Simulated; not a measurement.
We look at the energy of the reaction as written. Reaction: 4 cell B → cell A. The sign is products less reactants.

Cell A: a slab of SiC (3C, zinc blende, F-43m) cut along (100), 112 atoms, rectangular cell of 6.19 × 12.39 Å (76.7 Å²), symmetry Pma2 within 0.02 Å, 13.0 Å thick under 16 Å of vacuum, in-plane vectors held at the crystal's; planes from bottom to top: H8 | C8H8 | Si8 | C8 | Si8 | C8 | Si8 | C8 | Si8 | C8 | Si8 | C8 | Si8, its two faces unlike (dipole correction applied); added, foreign or displaced atoms, below the bottom plane and within the planes: four times Si bound to 2 C at 1.92 Å; eight times H bound to 1 C at 1.09 Å; eight times H bound to 1 C at 1.08 Å; spin state with PBE: net moment 0.0 μB a cell, k-point mesh 4×2×1.
```yaml
crystal:
  lattice:
    - [6.19386, 0.00000, 0.00000]
    - [0.00000, 12.38773, 0.00000]
    - [0.00000, 0.00000, 28.83086]
  atoms:
    - { symbol: C, position: [0.99977, 0.05182, 0.30218] }
    - { symbol: Si, position: [0.24979, 0.06254, 0.33886] }
    - { symbol: C, position: [0.24979, 0.18808, 0.37650] }
    - { symbol: Si, position: [0.99978, 0.18855, 0.41448] }
    - { symbol: C, position: [0.99978, 0.06269, 0.45189] }
    - { symbol: Si, position: [0.24978, 0.06254, 0.48962] }
    - { symbol: C, position: [0.24977, 0.18865, 0.52697] }
    - { symbol: Si, position: [0.99977, 0.18838, 0.56446] }
    - { symbol: C, position: [0.99977, 0.06253, 0.60065] }
    - { symbol: Si, position: [0.24978, 0.06253, 0.63773] }
    - { symbol: C, position: [0.24977, 0.18274, 0.67596] }
    - { symbol: Si, position: [0.99977, 0.18208, 0.71421] }
    - { symbol: C, position: [0.99974, 0.30188, 0.30172] }
    - { symbol: Si, position: [0.24975, 0.31275, 0.33843] }
    - { symbol: C, position: [0.24978, 0.43797, 0.37615] }
    - { symbol: Si, position: [0.99978, 0.43844, 0.41420] }
    - { symbol: C, position: [0.99977, 0.31420, 0.45229] }
    - { symbol: Si, position: [0.24978, 0.31453, 0.49027] }
    - { symbol: C, position: [0.24978, 0.43917, 0.52920] }
    - { symbol: Si, position: [0.99977, 0.43959, 0.56759] }
    - { symbol: C, position: [0.99977, 0.31236, 0.60339] }
    - { symbol: Si, position: [0.24977, 0.31022, 0.64095] }
    - { symbol: C, position: [0.24978, 0.43059, 0.68317] }
    - { symbol: Si, position: [0.99978, 0.39434, 0.71934] }
    - { symbol: C, position: [0.99981, 0.55195, 0.30136] }
    - { symbol: Si, position: [0.24980, 0.56254, 0.33810] }
    - { symbol: C, position: [0.24978, 0.68710, 0.37615] }
    - { symbol: Si, position: [0.99978, 0.68706, 0.41420] }
    - { symbol: C, position: [0.99978, 0.56269, 0.45244] }
    - { symbol: Si, position: [0.24978, 0.56254, 0.49060] }
    - { symbol: C, position: [0.24979, 0.68590, 0.52920] }
    - { symbol: Si, position: [0.99978, 0.68546, 0.56759] }
    - { symbol: C, position: [0.99978, 0.56253, 0.60811] }
    - { symbol: Si, position: [0.24976, 0.56254, 0.64734] }
    - { symbol: C, position: [0.24978, 0.69449, 0.68314] }
    - { symbol: Si, position: [0.99979, 0.73068, 0.71933] }
    - { symbol: C, position: [0.99978, 0.80191, 0.30169] }
    - { symbol: Si, position: [0.24979, 0.81233, 0.33843] }
    - { symbol: C, position: [0.24978, 0.93699, 0.37651] }
    - { symbol: Si, position: [0.99978, 0.93696, 0.41448] }
    - { symbol: C, position: [0.99978, 0.81118, 0.45229] }
    - { symbol: Si, position: [0.24979, 0.81054, 0.49027] }
    - { symbol: C, position: [0.24978, 0.93643, 0.52696] }
    - { symbol: Si, position: [0.99978, 0.93667, 0.56445] }
    - { symbol: C, position: [0.99978, 0.81270, 0.60338] }
    - { symbol: Si, position: [0.24977, 0.81487, 0.64094] }
    - { symbol: C, position: [0.24977, 0.94231, 0.67595] }
    - { symbol: Si, position: [0.99978, 0.94299, 0.71421] }
    - { symbol: C, position: [0.49978, 0.07325, 0.30218] }
    - { symbol: Si, position: [0.74977, 0.06253, 0.33887] }
    - { symbol: C, position: [0.74978, 0.18808, 0.37651] }
    - { symbol: Si, position: [0.49978, 0.18811, 0.41448] }
    - { symbol: C, position: [0.49977, 0.06239, 0.45189] }
    - { symbol: Si, position: [0.74977, 0.06254, 0.48962] }
    - { symbol: C, position: [0.74978, 0.18865, 0.52697] }
    - { symbol: Si, position: [0.49977, 0.18840, 0.56446] }
    - { symbol: C, position: [0.49977, 0.06255, 0.60064] }
    - { symbol: Si, position: [0.74977, 0.06253, 0.63773] }
    - { symbol: C, position: [0.74978, 0.18274, 0.67596] }
    - { symbol: Si, position: [0.49977, 0.18208, 0.71420] }
    - { symbol: C, position: [0.49975, 0.32317, 0.30169] }
    - { symbol: Si, position: [0.74976, 0.31276, 0.33843] }
    - { symbol: C, position: [0.74978, 0.43797, 0.37615] }
    - { symbol: Si, position: [0.49978, 0.43802, 0.41419] }
    - { symbol: C, position: [0.49977, 0.31390, 0.45228] }
    - { symbol: Si, position: [0.74977, 0.31453, 0.49027] }
    - { symbol: C, position: [0.74977, 0.43917, 0.52920] }
    - { symbol: Si, position: [0.49978, 0.43961, 0.56759] }
    - { symbol: C, position: [0.49978, 0.31237, 0.60339] }
    - { symbol: Si, position: [0.74978, 0.31022, 0.64095] }
    - { symbol: C, position: [0.74978, 0.43059, 0.68317] }
    - { symbol: Si, position: [0.49978, 0.39429, 0.71933] }
    - { symbol: C, position: [0.49980, 0.57313, 0.30135] }
    - { symbol: Si, position: [0.74979, 0.56254, 0.33810] }
    - { symbol: C, position: [0.74978, 0.68710, 0.37615] }
    - { symbol: Si, position: [0.49978, 0.68663, 0.41420] }
    - { symbol: C, position: [0.49978, 0.56239, 0.45244] }
    - { symbol: Si, position: [0.74978, 0.56254, 0.49060] }
    - { symbol: C, position: [0.74978, 0.68590, 0.52920] }
    - { symbol: Si, position: [0.49978, 0.68549, 0.56759] }
    - { symbol: C, position: [0.49978, 0.56254, 0.60811] }
    - { symbol: Si, position: [0.74980, 0.56254, 0.64734] }
    - { symbol: C, position: [0.74978, 0.69450, 0.68315] }
    - { symbol: Si, position: [0.49977, 0.73073, 0.71931] }
    - { symbol: C, position: [0.49979, 0.82319, 0.30173] }
    - { symbol: Si, position: [0.74978, 0.81232, 0.33843] }
    - { symbol: C, position: [0.74977, 0.93699, 0.37651] }
    - { symbol: Si, position: [0.49977, 0.93653, 0.41449] }
    - { symbol: C, position: [0.49978, 0.81087, 0.45229] }
    - { symbol: Si, position: [0.74978, 0.81054, 0.49027] }
    - { symbol: C, position: [0.74978, 0.93644, 0.52696] }
    - { symbol: Si, position: [0.49978, 0.93670, 0.56445] }
    - { symbol: C, position: [0.49978, 0.81273, 0.60338] }
    - { symbol: Si, position: [0.74979, 0.81487, 0.64094] }
    - { symbol: C, position: [0.74979, 0.94231, 0.67595] }
    - { symbol: Si, position: [0.49977, 0.94297, 0.71420] }
    - { symbol: H, position: [0.99974, 0.10070, 0.27059] }
    - { symbol: H, position: [0.99978, 0.96946, 0.28954] }
    - { symbol: H, position: [0.99973, 0.35083, 0.27015] }
    - { symbol: H, position: [0.99972, 0.21956, 0.28901] }
    - { symbol: H, position: [0.99985, 0.60122, 0.26987] }
    - { symbol: H, position: [0.99983, 0.46977, 0.28847] }
    - { symbol: H, position: [0.99976, 0.85122, 0.27021] }
    - { symbol: H, position: [0.99976, 0.71973, 0.28882] }
    - { symbol: H, position: [0.49980, 0.02438, 0.27058] }
    - { symbol: H, position: [0.49977, 0.15563, 0.28954] }
    - { symbol: H, position: [0.49975, 0.27388, 0.27020] }
    - { symbol: H, position: [0.49976, 0.40536, 0.28882] }
    - { symbol: H, position: [0.49978, 0.52387, 0.26986] }
    - { symbol: H, position: [0.49980, 0.65532, 0.28848] }
    - { symbol: H, position: [0.49983, 0.77425, 0.27015] }
    - { symbol: H, position: [0.49980, 0.90552, 0.28902] }
```

Cell B: a slab of SiC (3C, zinc blende, F-43m) cut along (100), 28 atoms, rectangular cell of 3.10 × 6.19 Å (19.2 Å²), symmetry Pmm2 within 0.02 Å, 12.7 Å thick under 16 Å of vacuum, in-plane vectors held at the crystal's; planes from bottom to top: H4 | C2 | Si2 | C2 | Si2 | C2 | Si2 | C2 | Si2 | C2 | Si2 | C2 | Si2, its two faces unlike (dipole correction applied); added, foreign or displaced atoms, below the bottom plane: four times H bound to 1 C at 1.08 Å; spin state with PBE: run without spin, k-point mesh 10×5×1.
```
CELL_PARAMETERS angstrom
      3.09693     0.00000     0.00000
      0.00000     6.19386     0.00000
      0.00000     0.00000    28.71015
ATOMIC_POSITIONS crystal
  C  0.00000 0.12500 0.30308
  Si 0.50000 0.12500 0.33998
  C  0.50000 0.37519 0.37793
  Si 0.00000 0.37513 0.41609
  C  0.00000 0.12500 0.45413
  Si 0.50000 0.12500 0.49223
  C  0.50000 0.37430 0.53049
  Si 0.00000 0.37376 0.56864
  C  0.00000 0.12500 0.60725
  Si 0.50000 0.12500 0.64556
  C  0.50000 0.37686 0.68269
  Si 0.00000 0.40571 0.72108
  C  0.00000 0.62500 0.30297
  Si 0.50000 0.62500 0.33988
  C  0.50000 0.87481 0.37793
  Si 0.00000 0.87487 0.41609
  C  0.00000 0.62500 0.45430
  Si 0.50000 0.62500 0.49247
  C  0.50000 0.87570 0.53049
  Si 0.00000 0.87624 0.56864
  C  0.00000 0.62500 0.60623
  Si 0.50000 0.62500 0.64405
  C  0.50000 0.87314 0.68269
  Si 0.00000 0.84429 0.72108
  H  0.99992 0.26079 0.27930
  H  0.00008 0.98921 0.27930
  H  0.99992 0.76076 0.27918
  H  0.00008 0.48924 0.27918
```

Computed with an electronic-structure code (plane waves, PAW), the program's default PAW set, cutoff 420 eV. The structures are at rest with PBE, within the held lattices; other levels are single points on them. Neutral cells; Fermi-Dirac smearing of at most 0.05 eV in the solids, energies taken to zero width. The lattices are those relaxed with PBE, so at other levels the solids can be strained, which adds to the spread. Larger cells are relaxed from a start prepared with the learned potential CHGNet, on a coarser mesh till forces fall under 0.03 eV/Å, which some starts already meet. A dispersion term (D3(BJ), or D4 for r2SCAN) was computed beside these levels and is taken off wherever the name lacks it. Nuclei at rest; no vibrational terms. No structure search was made; lower ones may exist. No search over spin orders was made beyond those shown. No correction for cell size. The cells' k-point meshes differ in density, so the last digit is unsettled. Cell B has symmetry Pmm2 within 0.02 Å and got no random move, so less symmetric positions, which may lie lower, weren't tried.

Levels: PBE, LDA, PBEsol, RPBE.

### Question
At which levels does the right-hand side lie lower?

### Answer
downhill: PBE (-0.69), LDA (-0.56), PBEsol (-0.74), RPBE (-0.76) (values in eV; within 0.10 eV of zero counts as too close to call). The levels shown span 0.20 eV, from RPBE (-0.76) to LDA (-0.56).

The program is an electronic-structure code.
